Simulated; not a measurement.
**BP, alloy series**

Start from BP in the zinc blende structure (space group F-43m, No. 216; a = 4.5483 Å).

The other end (x = 1) is LiP in the zinc blende structure (space group F-43m, No. 216; a hypothetical phase, not in the database extracts checked): 21.18 Å³/atom, gap zero; this end may not be an ambient phase.

Li replaces a fraction x of B; each row is one arrangement (x, atoms in the cell, starting space group or random), fully relaxed.

Level of theory: PBE/PAW, no SOC, earlier PAW set.

Candidates:
(a) x(Li) = 0.75, 8 atoms, P-4m2
(b) x(Li) = 0.25, 8 atoms, I-42m
(c) x(Li) = 0.25, 8 atoms, P-4m2

Notes on the quantities. deviation of the volume from the linear: Vegard-type) interpolation.

Task: Order them by deviation of the volume from the linear, highest first.

Result: (c) x(Li) = 0.25, 8 atoms, P-4m2 (-3.5 %), (b) x(Li) = 0.25, 8 atoms, I-42m (-6.6 %), (a) x(Li) = 0.75, 8 atoms, P-4m2 (-17.0 %)

Each cell is one ordered arrangement of few atoms, which overstates ordering effects compared with a random alloy. Whether these cells are dynamically stable was not tested. The final runs are not spin-polarised. Under x(Li) = 0.75, 8 atoms, P-4m2 and x(Li) = 0.25, 8 atoms, P-4m2 the cell changed shape so far that it is another structure.
